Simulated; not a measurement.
Levels about the gap of amorphous Si₂₀O₃₀C₁₀H₂₀ (80 atoms in a cell of 1227 Å³, 1.60 g/cm³; zone centre alone, so wide bands show as single levels with stretches between that a denser mesh fills), at the geometry that PBE relaxed, where it gives -1.6 GPa on a denser mesh. The participation number counts the atoms over which a state spreads; weights are charges in smoothed Voronoi cells. The levels come from a single point, so bond lengths are those of that geometry. Method of the levels: PBE, scalar-relativistic without spin-orbit coupling. Sampling: the zone centre alone; Fermi-Dirac width 0.01 eV; collinear spin, started from moments on atoms (at the end a net moment of 0.0 μB, with unpaired spins of both signs, a broken-symmetry state; no other order was tried). In the spin-polarised cell the level spacing at the Fermi energy can part levels of unlike spin. At PBE the levels at both edges of the gap are localised (band-tail or defect states), and the nearest spread-out levels lie 2.9 eV apart at the zone centre. The highest filled and lowest empty levels lie 0.24 eV apart, a value of this cell and mesh.

A CHGNet melt-quench gave the starting glass, which DFT then relaxed. O atoms were pushed apart under 1.9 Å during the dynamics, to hinder bonds among them. The hot cell started wider than the set density and was brought back towards it in steps. It is the lowest in DFT energy of 2 quenches. It is a model cell: composition and starting density were chosen by hand, and all elements were melted together. No dispersion term was used. Its density started from a set value of 1.60 and ended at 1.60 g/cm³. Cooling (nominally 340 K/ps over its main leg) ran many orders faster than in experiment, which tends to leave more defects and strain. One small periodic cell is one sample of the glass; other quenches scatter about these values. The volume was held where the preparation left it and the shape relaxed, at a PBE pressure of -1.6 GPa (tension). Stress components on the final sampling reach 1.6 GPa. On a 2×2×2 Γ-centred mesh force components of up to 0.21 eV/Å stay, since the relaxation ran on the zone centre alone.

```json
[
 {"E - E(highest filled), eV": "-1.12", "filling": "filled", "spin": "dn", "participation number": "3.9", "largest on": "O, 1 neighbours", "weight O": "0.57", "weight Si": "0.21", "weight C": "0.18", "weight H": "0.04"},
 {"E - E(highest filled), eV": "-0.75", "filling": "filled", "spin": "up", "participation number": "3.7", "largest on": "Si, 3 neighbours", "weight O": "0.13", "weight Si": "0.72", "weight C": "0.12", "weight H": "0.03"},
 {"E - E(highest filled), eV": "-0.31", "filling": "filled", "spin": "dn", "participation number": "4.0", "largest on": "C, 3 neighbours", "weight O": "0.21", "weight Si": "0.19", "weight C": "0.52", "weight H": "0.09"},
 {"E - E(highest filled), eV": "-0.19", "filling": "filled", "spin": "up", "participation number": "2.2", "largest on": "O, 1 neighbours", "weight O": "0.75", "weight Si": "0.14", "weight C": "0.09", "weight H": "0.02"},
 {"E - E(highest filled), eV": "-0.15", "filling": "filled", "spin": "dn", "participation number": "2.2", "largest on": "O, 1 neighbours", "weight O": "0.75", "weight Si": "0.14", "weight C": "0.09", "weight H": "0.02"},
 {"E - E(highest filled), eV": "-0.10", "filling": "filled", "spin": "up", "participation number": "2.6", "largest on": "O, 1 neighbours", "weight O": "0.69", "weight Si": "0.15", "weight C": "0.13", "weight H": "0.03"},
 {"E - E(highest filled), eV": "0.00", "filling": "filled", "spin": "dn", "participation number": "3.0", "largest on": "O, 1 neighbours", "weight O": "0.64", "weight Si": "0.18", "weight C": "0.14", "weight H": "0.04"},
 {"E - E(highest filled), eV": "0.24", "filling": "empty", "spin": "dn", "participation number": "4.6", "largest on": "Si, 3 neighbours", "weight O": "0.16", "weight Si": "0.64", "weight C": "0.15", "weight H": "0.04"},
 {"E - E(highest filled), eV": "0.89", "filling": "empty", "spin": "up", "participation number": "3.3", "largest on": "C, 3 neighbours", "weight O": "0.42", "weight Si": "0.11", "weight C": "0.45", "weight H": "0.02"},
 {"E - E(highest filled), eV": "0.89", "filling": "empty", "spin": "dn", "participation number": "3.3", "largest on": "C, 3 neighbours", "weight O": "0.42", "weight Si": "0.11", "weight C": "0.45", "weight H": "0.02"},
 {"E - E(highest filled), eV": "0.99", "filling": "empty", "spin": "up", "participation number": "5.6", "largest on": "C, 3 neighbours", "weight O": "0.18", "weight Si": "0.22", "weight C": "0.46", "weight H": "0.14"},
 {"E - E(highest filled), eV": "1.14", "filling": "empty", "spin": "dn", "participation number": "8.2", "largest on": "H, 2 neighbours", "weight O": "0.18", "weight Si": "0.43", "weight C": "0.10", "weight H": "0.28"},
 {"E - E(highest filled), eV": "1.16", "filling": "empty", "spin": "up", "participation number": "11.0", "largest on": "H, 2 neighbours", "weight O": "0.18", "weight Si": "0.37", "weight C": "0.20", "weight H": "0.25"},
 {"E - E(highest filled), eV": "1.36", "filling": "empty", "spin": "up", "participation number": "7.9", "largest on": "Si, 3 neighbours", "weight O": "0.16", "weight Si": "0.55", "weight C": "0.21", "weight H": "0.08"}
]
```

Among the most localised of these is the filled level at -0.15 eV, on a O atom, which has 1 neighbours (C 1.37 Å).
